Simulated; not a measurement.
## The (100) surface of tetragonal indium in its 1x1 cell, outermost plane spacing 1.66 Å in the ideal cut

Method: PBE (plane waves to 420 eV, PAW).

Set-up: 7 atoms, 10.0 Å thick at the start (thin: gaps and levels are the slab's own); mesh 11x8x1; 0.1 eV smearing; dipole correction on; all atoms relaxed; symmetry of the start imposed; no spin, no spin-orbit, no U.

```json
{
  "surface energy (mean of both faces)": "0.38 J/m²",
  "surface_energy_before_relaxation": "0.39 J/m²",
  "work_function_of_the_top_face": "3.85 eV",
  "energy_released_by_relaxation": "0.017 eV",
  "cost": "about 2.8 core-minutes (a rough figure)"
}
```
